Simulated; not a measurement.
**A computed series for CdTe: point defects**

Consider a 24-atom supercell of CdTe in the zinc blende structure (space group F-43m, No. 216) at its relaxed geometry.

```xyz
24
Lattice="0.0000 6.4895 6.4895 6.4895 -6.4895 6.4895 6.4895 6.4895 0.0000" Properties=species:S:1:pos:R:3 pbc="T T T"
Te     4.8671     4.8671     4.8671
Te     8.1119     8.1119     4.8671
Te     8.1119     4.8671     8.1119
Te     4.8671     1.6224     8.1119
Te    11.3567     4.8671    11.3567
Te     8.1119     1.6224    11.3567
Te     4.8671     8.1119     8.1119
Te     8.1119     4.8671     1.6224
Te     8.1119     1.6224     4.8671
Te     4.8671    -1.6224     4.8671
Te    11.3567     1.6224     8.1119
Te     8.1119    -1.6224     8.1119
Cd     0.0000     0.0000     0.0000
Cd     3.2448     3.2448     0.0000
Cd     3.2448     0.0000     3.2448
Cd     6.4895     3.2448     3.2448
Cd     6.4895     0.0000     6.4895
Cd     9.7343     3.2448     6.4895
Cd     0.0000     3.2448     3.2448
Cd     3.2448     6.4895     3.2448
Cd     3.2448     3.2448     6.4895
Cd     6.4895     6.4895     6.4895
Cd     6.4895     3.2448     9.7343
Cd     9.7343     6.4895     9.7343
```

One neutral defect a cell, atoms relaxed at fixed cell.

The values are results of PBEsol, without spin-orbit coupling, earlier PAW set, not measurements.

```json
[
 {"variant": "perfect supercell", "gap of the supercell": "0.65 eV", "pressure": "0.0 GPa", "largest displacement of a host atom from its site in the perfect cell": "–"},
 {"variant": "Cd interstitial (started 2.65 Å from the nearest host atom), symmetric start", "gap of the supercell": "zero", "pressure": "1.1 GPa", "largest displacement of a host atom from its site in the perfect cell": "0.45 Å"},
 {"variant": "Se on a Te site, symmetric start", "gap of the supercell": "0.53 eV", "pressure": "-0.6 GPa", "largest displacement of a host atom from its site in the perfect cell": "0.15 Å"},
 {"variant": "H interstitial (started 2.81 Å from the nearest host atom), symmetric start", "gap of the supercell": "zero", "pressure": "0.4 GPa", "largest displacement of a host atom from its site in the perfect cell": "0.41 Å"}
]
```

In so small a cell the defect repeats every few ångströms: this is an ordered compound, not a dilute defect. The mesh was chosen for an insulator and is coarse for the gapless case. The defect started on the symmetric site and kept its symmetry, so it may sit on a saddle. Spin-orbit coupling, missing from the scalar runs, can matter with Te. Starting moments died away, wholly or in part, for Cd interstitial (started 2.65 Å from the nearest host atom), Se on a Te site and H interstitial (started 2.81 Å from the nearest host atom). For Se this is expected, since it has the same valence as Te and leaves the shells closed; for the H interstitial, with its odd electron, another magnetic solution may exist.
